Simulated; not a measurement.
A run: Sc with a change (tensor shear ε_xz = +2.00 %); the program, PBE, PAW, cutoff 420 eV, without spin-orbit coupling.

Input:

Input:
```yaml
crystal:
  lattice:
    - [3.3179438028, 0, 0.0663588761]
    - [-1.6589719014, 2.8734236216, -0.033179438]
    - [0.1037199541, 0, 5.1859977037]
  atoms:
    - { symbol: Sc, position: [0.6666666667, 0.3333333333, 0.75] }
    - { symbol: Sc, position: [0.3333333333, 0.6666666667, 0.25] }
basis: { ecutwfc: 420, ecutrho_ratio: 4, xc_grid: 2, fft_grid_basis: typed }
kpoints: { mp_grid: { grid: [20, 20, 11] } }
hamiltonian:
  xc: pbe
  dispersion: none
  pseudopotentials: { kind: paw }
scf: { occupations: { method: fermi_dirac, width: 0.1 }, convergence: { dr2_threshold: 0.0000000002 } }
relax: { f_tol: 0.005, max_steps: 50 }
output: { forces: true, stress: true }
checkpoint: { write: state.ck, write_every: 1000 }
```

Output (explanatory and most iteration lines left out):

```
Relaxation: its limit of steps is 50 (relax.max_steps)
Pseudopotential: Sc, paw, valence charge 11
Crystal: 2 atoms, lattice volume = 49.423 Å³
Basis set: ecut = 420 eV, 973 PW (Γ), exchange–correlation on 48×48×72 points (8 copies of the dense FFT grid, shifted against one another)
Bands: 15, of which v1, the nominal top of the filled ones, is band 11 counted from 1 (10 counted from 0)
Symmetry: 4 space group operations
Space group: C2/c (ITA 15), of the structure as read, at distance tolerance 3.7e-5 Å
k-points: 1161 of 4400
Functional: x = pbe(κ = 0.804, μ = 0.2195149727645171), c = pbe(β = 0.06672455060314922)
SCF iter   1: F=—  HF=-4271.676584 eV  |F-HF|=—  |Δ(HF+E_count)|=         —  Δρ=1.85e-3  dr2=1.53e-3  ethr=1.77e-3  ⟨swp⟩=3.1  Hψ=71719  notcnv=0
SCF iter   2: F=—  HF=-4271.675940 eV  |F-HF|=—  |Δ(HF+E_count)|=   6.44e-4  Δρ=1.14e-3  dr2=6.59e-4  ethr=6.95e-6  ⟨swp⟩=1.2  Hψ=28240  notcnv=0
SCF 1 converged in 7 iterations: F = -4271.675948 eV  dr2 = 9.83e-12
relax step   1: F+E_penalty+E_count = -4271.67594764 eV  Δ(F+E_penalty+E_count) = +0.000e0 eV  max|allowed force component| = 7.510e-3 eV/Å  Δτ_max = 0.0000 Å  (7 SCF iters, accepted)
Crystal: 2 atoms, lattice volume = 49.423 Å³
SCF iter   1: F=—  HF=-4271.676009 eV  |F-HF|=—  |Δ(HF+E_count)|=         —  Δρ=1.11e-4  dr2=5.55e-6  ethr=2.17e-8  ⟨swp⟩=2.0  Hψ=67615  notcnv=0
SCF iter   2: F=—  HF=-4271.675965 eV  |F-HF|=—  |Δ(HF+E_count)|=   4.45e-5  Δρ=5.25e-5  dr2=7.87e-7  ethr=2.17e-8  ⟨swp⟩=2.7  Hψ=27500  notcnv=0
SCF 2 converged in 6 iterations: F = -4271.675965 eV  dr2 = 1.57e-14
relax step   2: F+E_penalty+E_count = -4271.67596466 eV  Δ(F+E_penalty+E_count) = -1.702e-5 eV  max|allowed force component| = 2.546e-3 eV/Å  Δτ_max = 0.0034 Å  (6 SCF iters, accepted)
SCF converged after 6 iterations
Free energy (F): -4271.675965 eV
Internal energy: -4271.551071 eV  (E = F + TS)
E sigma→0 (E₀):  -4271.613518 eV
Entropy (-TS):   -0.124893 eV (-62.447 meV/atom)
Fermi energy:    9.226424 eV
--- Forces (eV/Å), atoms counted from 1 ---
  atom   1  Sc     0.00000000     0.00254635     0.00000000
  atom   2  Sc    -0.00000000    -0.00254635    -0.00000000
--- Stress (GPa, compression-positive) ---
       -0.046749       0.000000      -1.206221
        0.000000       0.048859      -0.000000
       -1.206221      -0.000000       0.097486
  P = ⅓ Tr σ = 0.0332 GPa (0.332 kbar)
--- Relaxed structure (2 steps of the walk, 2 accepted, 0 SCFs on fresh bases) ---
  atoms:
    - { symbol: Sc, position: [0.6660712282337018, 0.33214245646740376, 0.7500000000000001] }
    - { symbol: Sc, position: [0.33392877176629804, 0.6678575435325964, 0.25] }
```

The cells carry an imposed strain or load. Whether these cells are dynamically stable was not tested. All final runs are without spin polarisation. The cell was made from Sc in the hcp (Mg type) structure (space group P6_3/mmc, No. 194) by this change: tensor shear ε_xz = +2.00 %.
